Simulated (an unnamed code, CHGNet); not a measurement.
For ZnSnP2 (I-42d, No. 122, 8 atoms in the cell; start mp-4175), the machine-learned potential CHGNet-r²SCAN (trained on r²SCAN data) gives:

| Property | Value |
|---|---|
| lattice parameter a | 5.639 Å |
| lattice parameter c | 11.379 Å |

**Question.** What does r²SCAN (unnamed code, plane waves, PAW) give for the same quantities?

**Answer.** 
- lattice constant a: 5.651 Å (goes up by 0.2 %)
- lattice parameter c: 11.327 Å (decreases by 0.5 %)

Changes are worked out from the printed values.

Unless a cell is named, each level is at its own relaxed cell (CHGNet-r²SCAN 22.61, r²SCAN 22.61 Å³/atom).

Caveats: the relaxation could not lower the start's symmetry, so the cell can be a saddle point above a distorted one (CHGNet-r²SCAN). The unnamed code's density-functional and Hartree–Fock values are scalar-relativistic unless marked +SOC, with PAW data made under PBE.

A start named mp-… is a Materials Project structure, which need not be a measured phase.
